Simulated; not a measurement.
## (ZnO)6/(TiN)6 rock salt (001) superlattice on TiN (ZnO held in this type, which need not be the stable form)

A (001) superlattice of 6 layers of ZnO and 6 of TiN (both in the rock salt type), in-plane lattice that of TiN; the cell holds Zn6O6Ti6N6 (ZnO held in this type, which need not be the stable form).

Method: PBE (plane waves to 420 eV, PAW). No spin–orbit coupling; the runs are not spin-polarised. Its k-point mesh 12×12×2, Fermi–Dirac width 0.05 eV.

| Item | Result |
|---|---|
| period | 26.21 Å |
| in-plane lattice vector | 3.003 Å |
| strain of bulk ZnO held on this lattice, in plane and along the normal | -1.92 %, then +2.67 % |
| band offsets | not given, since the middle of a layer isn't like its bulk (the averaged potential bends, or planes rumple or pair) |

```yaml
crystal:
  lattice:
    - [3.00284, 0.00000, 0.00000]
    - [0.00000, 3.00284, 0.00000]
    - [0.00000, 0.00000, 26.21062]
  atoms:
    - { symbol: Zn, position: [0.00000, 0.00000, 0.99917] }
    - { symbol: O, position: [0.50000, 0.50000, 0.99700] }
    - { symbol: Zn, position: [0.50000, 0.50000, 0.08413] }
    - { symbol: O, position: [0.00000, 0.00000, 0.08270] }
    - { symbol: Zn, position: [0.00000, 0.00000, 0.16915] }
    - { symbol: O, position: [0.50000, 0.50000, 0.16862] }
    - { symbol: Zn, position: [0.50000, 0.50000, 0.25408] }
    - { symbol: O, position: [0.00000, 0.00000, 0.25461] }
    - { symbol: Zn, position: [0.00000, 0.00000, 0.33910] }
    - { symbol: O, position: [0.50000, 0.50000, 0.34053] }
    - { symbol: Zn, position: [0.50000, 0.50000, 0.42406] }
    - { symbol: O, position: [0.00000, 0.00000, 0.42623] }
    - { symbol: Ti, position: [0.00000, 0.00000, 0.51212] }
    - { symbol: N, position: [0.50000, 0.50000, 0.50841] }
    - { symbol: Ti, position: [0.50000, 0.50000, 0.59079] }
    - { symbol: N, position: [0.00000, 0.00000, 0.58996] }
    - { symbol: Ti, position: [0.00000, 0.00000, 0.66995] }
    - { symbol: N, position: [0.50000, 0.50000, 0.67186] }
    - { symbol: Ti, position: [0.50000, 0.50000, 0.75328] }
    - { symbol: N, position: [0.00000, 0.00000, 0.75136] }
    - { symbol: Ti, position: [0.00000, 0.00000, 0.83244] }
    - { symbol: N, position: [0.50000, 0.50000, 0.83327] }
    - { symbol: Ti, position: [0.50000, 0.50000, 0.91111] }
    - { symbol: N, position: [0.00000, 0.00000, 0.91482] }
```
